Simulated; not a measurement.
We consider Cs3Sb (Fm-3m, No. 225; cell taken from a computed entry), described by HSE06 (plane waves, PAW).

Numerical settings: plane-wave cutoff 460 eV, 6×6×6 k mesh, Fermi–Dirac smearing 0.01 eV, scalar-relativistic PAW data made under PBE.

Cell (relaxed with PBEsol):

```
CELL_PARAMETERS angstrom
      0.00000     4.51513     4.51513
      4.51513     0.00000     4.51513
      4.51513     4.51513     0.00000
ATOMIC_POSITIONS crystal
  Cs 0.75000 0.75000 0.75000
  Cs 0.25000 0.25000 0.25000
  Cs 0.50000 0.50000 0.50000
  Sb 0.00000 0.00000 0.00000
```

### Question
Give the computed band gap, smallest direct gap on the k points sampled and Γ–Γ gap.

### Answer

band gap: 1.57 eV (on the SCF k mesh)
smallest direct gap on the k points sampled: 1.76 eV
Γ–Γ gap: 2.05 eV

Note: cell and atoms aren't relaxed at this level (pressure 1.0 GPa); this cell isn't known to be the ambient phase, and symmetry holds it in the calculation.

Spin–orbit coupling is not included; with these elements it can move the gap by several tenths of an eV or more.

Computing time: about 2.9 core-minutes (a rough figure).

The program is a quantum-chemistry and plane-wave code.
